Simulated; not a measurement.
**What x(C) = 0.25, 12 atoms, C2 (arrangement A) does to SiS2**

Base system: SiS₂ (space group Ibam, No. 72; a = 5.8031 Å, b = 9.8918 Å, c = 5.5455 Å; made of chains).

The other end (x = 1) is CS$_{2}$ (space group Ibam, No. 72; a hypothetical phase, not in the database extracts checked; made of chains): 20.32 Å³/atom, gap 1.63 eV; this end may not be an ambient phase.

Now apply this change: a fraction x = 0.25 of the Si sites is given to C, ordered in a cell of 12 atoms (starting symmetry C2) and fully relaxed.

Calculations: r2SCAN (PAW; 500 eV plane waves; no spin-orbit coupling). k-mesh 6×6×4 (Γ-centred); smearing 0.05 eV (Fermi–Dirac), for the changed cell.

```tsv
quantity	base	changed	shift
volume per atom	26.53 Å³	25.23 Å³	-1.30 Å³
density	1.92 g/cm³	1.93 g/cm³	+0.01 g/cm³
band gap	3.31 eV	2.61 eV	-0.691 eV
gap character (in this cell's own zone, which can be folded)	–	indirect, k = (0.167, 1/3, -1/2) in the run's primitive reciprocal basis → Y	–
mixing energy (against an end that may be hypothetical)	–	+43 meV/atom	–
deviation of the volume from the linear (Vegard-type) interpolation	–	+1.0 %	–
bowing parameter b of this ordering, from Eg = [1−x] Eg[0] + x Eg[1] − b x [1−x]	–	1.4 eV	–
mean first-shell distances	–	Si–S 2.130 Å (end compound 2.134 Å), C–S 1.851 Å (end compound 1.824 Å)	–
```

Each cell is one ordered arrangement of few atoms, which overstates ordering effects compared with a random alloy. No phonon test of stability was made. No dispersion term is included, though the crystal is made of layers, chains or molecules, so its spacings can come out too wide. k-point labels follow each cell's own Brillouin zone.
